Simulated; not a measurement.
Consider a (110) superlattice of 7 layers of GaP and 7 of InP (both in the zinc blende type), in-plane lattice that of GaP; the cell holds Ga7P14In7. Offsets are the edge of InP less that of GaP.

Levels used, each named beside its values: PBE (plane waves to 420 eV, PAW); r2SCAN (plane waves to 500 eV, PAW); HSE06 (plane waves to 420 eV, PAW); HSE06 with spin-orbit coupling (plane waves to 420 eV, PAW). Geometries and values that name no level are of the first. Values not marked SOC have no spin–orbit coupling; PBE gaps are too small against experiment. Its k-point mesh 6×5×1, Fermi–Dirac width 0.01 eV. HSE06 ran on meshes of its own (4×3×1, 5×4×5, 4×3×4); its edges and gaps are taken over the mesh and over extra points off it, mostly where PBE has its edges.

**Question.** Predict its period, gap and band alignment.

**Answer.** 
| Property | Value |
|---|---|
| period | 29.29 Å |
| in-plane lattice vector | 3.894 Å |
| strain of bulk InP held on this lattice, in plane and along the normal | -7.59 and -7.62 %, then +6.60 % |
| PBE gap of the superlattice over the mesh and listed points off it | 0.40 eV |
| HSE06 gap of the superlattice over the mesh and listed points off it | 1.01 eV |
| r2SCAN gap of the superlattice over the mesh and listed points off it | 0.59 eV |
| HSE06+SOC gap of the superlattice over the mesh and listed points off it | 1.01 eV |
| valence offset with the HSE06 line-up | +0.64 eV |
| conduction offset with the HSE06 line-up | -1.08 eV |
| valence offset (r2SCAN) | +0.62 eV |
| conduction offset (r2SCAN) | -1.06 eV |
| alignment (r2SCAN) | type I (straddling) |
| valence offset (HSE06+SOC) | +0.60 eV |
| conduction offset (HSE06+SOC) | -1.10 eV |
| alignment (HSE06+SOC) | type I (straddling) |
